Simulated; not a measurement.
Surface energy of the TiN(100) slab, the mean of its two faces: levels of theory

This concerns the surface energy of the TiN(100) slab, the mean of its two faces. Reaction: 5 TiN (rock salt) → cell A.

A: a slab of TiN (rock salt, Fm-3m) cut along (100), 10 atoms, square cell of 3.00 Å (9.0 Å²), symmetry P4/mmm, 8.6 Å thick under 16 Å of vacuum, in-plane vectors held at the crystal's; planes from bottom to top: TiN × 5; all atoms within 0.5 Å of the crystal's sites, so no reconstruction; partly filled levels (a metallic host or states in the gap) with PBE; spin state with PBE: no moments.

Method: PAW, neutral cells at 0 K with nuclei at rest, on structures from PBE. The program runs with its default PAW set. Other levels take these structures. The lattices are those relaxed with PBE, so at other levels the solids can be strained, which adds to the spread. A dispersion term (D3(BJ), or D4 for r2SCAN) was computed beside these levels and is taken off wherever the name lacks it.

| Level | value (J/m²) |
|---|---|
| PBE | 1.23 |
| PBE+D3(BJ) | 2.08 |
| LDA | 1.77 |
| PBEsol | 1.54 |
| RPBE | 0.97 |
| r2SCAN+D4 | ? |

**Question.** Fill in the missing entries.

**Answer.** 
- r2SCAN+D4, value (J/m²): 1.74

The levels span 1.11 J/m², from RPBE (0.97) to PBE+D3(BJ) (2.08).

Rough cost of one single point on cell A, against PBEsol's on the same shared machine and with each level's own mesh and cutoff: r2SCAN about 5 times.
